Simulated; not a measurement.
# CsPbBr3: response to strain

Start from CsPbBr₃ in the cubic perovskite structure (space group Pm-3m, No. 221; a = 5.7702 Å).

Strains are applied to the cell and any free atomic positions relax.

Level of theory: plane-wave PAW DFT at the LDA level (unnamed code 420 eV), no spin-orbit coupling.

Notes on the quantities. electron mass: degenerate bands, along [100].

```
change                    volume per atom                electron mass    band gap
------------------------  ---------------  ---------------------------  ----------
base                             38.42 Å³  0.066, 0.67, 0.67 mₑ (at R)     1.17 eV
isotropic strain +0.60 %         39.12 Å³                   (withheld)  (withheld)
isotropic strain +1.20 %         39.82 Å³  0.073, 0.70, 0.70 mₑ (at R)     1.32 eV
isotropic strain +1.80 %         40.54 Å³  0.076, 0.72, 0.72 mₑ (at R)     1.40 eV
isotropic strain +2.40 %         41.26 Å³  0.079, 0.74, 0.74 mₑ (at R)     1.46 eV
isotropic strain +3.00 %         41.99 Å³  0.082, 0.76, 0.76 mₑ (at R)     1.53 eV
```

**Question.** Complete the table.

**Answer.** 
- isotropic strain +0.60 %, electron mass: 0.070, 0.69, 0.69 mₑ (at R)
- isotropic strain +0.60 %, band gap: 1.25 eV

Spin-orbit coupling, missing from the scalar runs, can matter with Pb. Masses are band curvatures over ±0.01 Å⁻¹ around the edge. Stability against distortions was not tested. Many cubic perovskites are stable only at high temperature; tilts and polar distortions were not tested. This is not the structure that CsPbBr3 has at room temperature and ambient pressure.
